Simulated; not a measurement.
Input of the mobility step, PBE, finite-displacement electron-phonon coupling, linearised Boltzmann equation, C (Fd-3m). Condition of this run: measured lattice constant, not relaxed.

Input:
```
crystal:
  lattice:
    - [0.0, 1.785, 1.785]
    - [1.785, 0.0, 1.785]
    - [1.785, 1.785, 0.0]
  atoms:
    - { symbol: C, position: [0.0, 0.0, 0.0] }
    - { symbol: C, position: [0.25, 0.25, 0.25] }
kpoints:
  mp_grid: { grid: [8, 8, 8] }
hamiltonian:
  xc: pbe
  pseudopotentials: { kind: paw }
scf:
  occupations: { method: fixed }
phonons:
  supercell: [4, 4, 4]
  carrier_mobility: { temperatures: [150, 200, 250, 300, 350, 400, 500, 600] }
```

An excerpt of its output:

```
--- Carrier mobility (electrons): potentials and phonons of a 4×4×4 supercell ---
  scattering by the run's harmonic phonons alone; scattering by impurities, by other carriers and their screening is left out, and so is spin–orbit coupling
  band edge at 17.3971 eV
  valley at (0.0000 0.3607 0.3607), 6 points alike, 0.00 meV above the edge
  a displaced site's charge and quadrupole, each over the dielectric constant: up to 0.000 e and 0.225 e·Å; the charges' sum missed by 0.133 e
  the run chose the mesh 122×122×122 (1.5 steps from a valley's bottom to the thermal energy of 150 K, as the couplings on a denser one leave too little of the memory); type phonons.carrier_mobility.mesh for another
  mobility, cm²/(V·s), of a tensor a third of its trace; what the velocities' spread within the cells of the mesh adds; mean energy transported, in kT; Lorenz number, in (k/e)²:
           mesh  steps/k_T     T (K)         cm⁻³     solution         MRTA        SERTA  in cells    energy    Lorenz
    122×122×122       1.47    150.00          few     5.3686e3     5.3468e3     5.1980e3    7.77 %     1.965     1.910
    122×122×122       1.70    200.00          few     3.3557e3     3.3434e3     3.2494e3    5.85 %     1.959     1.837
    122×122×122       1.90    250.00          few     2.2714e3     2.2632e3     2.2020e3    4.67 %     1.941     1.702
    122×122×122       2.08    300.00          few     1.5922e3     1.5863e3     1.5466e3    3.87 %     1.912     1.539
    122×122×122       2.25    350.00          few     1.1402e3     1.1358e3     1.1102e3    3.30 %     1.875     1.384
    122×122×122       2.40    400.00          few     8.3292e2     8.2964e2     8.1314e2    2.89 %     1.833     1.256
    122×122×122       2.69    500.00          few     4.7444e2     4.7259e2     4.6540e2    2.35 %     1.752     1.104
    122×122×122       2.94    600.00          few     2.9446e2     2.9340e2     2.8996e2    2.01 %     1.687     1.062
       61×61×61       0.74    150.00          few     5.8117e3     5.7816e3     5.7465e3   30.69 %     1.869     1.896
       61×61×61       0.85    200.00          few     3.5251e3     3.5097e3     3.4804e3   23.61 %     1.896     1.844
       61×61×61       0.95    250.00          few     2.3438e3     2.3341e3     2.3117e3   18.95 %     1.900     1.714
       61×61×61       1.04    300.00          few     1.6240e3     1.6173e3     1.6012e3   15.67 %     1.886     1.549
       61×61×61       1.12    350.00          few     1.1544e3     1.1496e3     1.1385e3   13.32 %     1.859     1.390
       61×61×61       1.20    400.00          few     8.3945e2     8.3596e2     8.2843e2   11.62 %     1.823     1.260
       61×61×61       1.34    500.00          few     4.7594e2     4.7402e2     4.7062e2    9.39 %     1.748     1.105
       61×61×61       1.47    600.00          few     2.9478e2     2.9369e2     2.9207e2    8.01 %     1.685     1.062
  SERTA leaves out what is scattered into a state
  not converged in the mesh: from the mesh of half the divisions the mobility moves by up to 8.25 %; 7.8 % of it stand in the velocities' spread within the cells; MRTA moves by up to 8.13 %; SERTA moves by up to 10.55 % and is not to be used
  the changes of the potential over all sites missed a rigid shift's by 0.01 % (the site terms' by 0.48 %)
  the long waves of the potentials, up to 0.762 1/Å, are read off 3 elongated supercells
  the phonons are corrected at the wavevectors of the elongated supercells: the repeat alone misses a frequency there by up to 2.84 %, and what leaves one of them out by up to 1.62 %
```

Scattering by harmonic phonons alone: no impurities, screening or carrier-carrier scattering, bands fixed at 0 K. From the mesh of half the divisions the solved mobility moves by up to 8.25 %, most at 150 K, so it is not converged in the mesh there. The mesh was bound by memory.
